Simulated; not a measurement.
Al (fcc), Σ3 (112) [1-10] symmetric tilt. One Cu atom replaces one Al atom in a bicrystal of 24 atoms (one solute to 20 Å² of one boundary, a high coverage); atoms relaxed, cell held. Energies count from the site farthest from both boundaries, which lies only 5.0 Å away; negative means that the solute is drawn to the site. The cell is neutral. k-points: Γ-centred 5×11×2 mesh; occupations: Fermi-Dirac, 0.10 eV; spin polarisation not allowed. No spin-orbit coupling.

Sites tried, by distance from the nearest boundary plane (Å): 0.11, 0.98, 1.08, 1.52.

Question: Does Cu segregate by PBE run with an electronic-structure code, and with what energy at each site?

Answer: 0.11 Å: -0.16 eV; 0.98 Å: -0.25 eV; 1.08 Å: -0.13 eV; 1.52 Å: -0.06 eV. The most favoured site tried binds it by 0.25 eV.
